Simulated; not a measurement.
Strongest site found for several adsorbates on rock-salt TiN (100) (N + Ti on top).

Calculation: PBE (plane waves to 420 eV, PAW).

Counted are starts at which the adsorbate stayed whole and on top. Thin slabs; no dispersion, zero-point or thermal terms; negative values mean binding.

```csv
"adsorbate, area an adsorbate",reference,bonded to,E_ads (eV),shortest bond to the host (Å)
"O, 18 Å²",½ O2(g),Ti,-2.38,[?]
"O, 36 Å²",½ O2(g),Ti,[?],1.64
"N, 9 Å²",½ N2(g),2 Ti,2.79,1.91
"N, 36 Å²",½ N2(g),2 Ti,1.66,1.87
"C, 18 Å²",an atom of graphite,N + 4 Ti,[?],1.33
"OH, 36 Å²",H2O(g) − ½ H2(g),Ti,-0.79,1.86
"O, 9 Å²",½ O2(g),Ti,-1.73,1.60
"H, 9 Å²",½ H2(g),Ti,[?],[?]
"H, 36 Å²",½ H2(g),Ti,0.33,1.76
```

### Question
Some entries are withheld; supply them.

### Answer

- O, 18 Å², shortest bond to the host (Å): 1.62
- O, 36 Å², E_ads (eV): -2.88
- C, 18 Å², E_ads (eV): 2.51
- H, 9 Å², E_ads (eV): 0.75
- H, 9 Å², shortest bond to the host (Å): 1.72
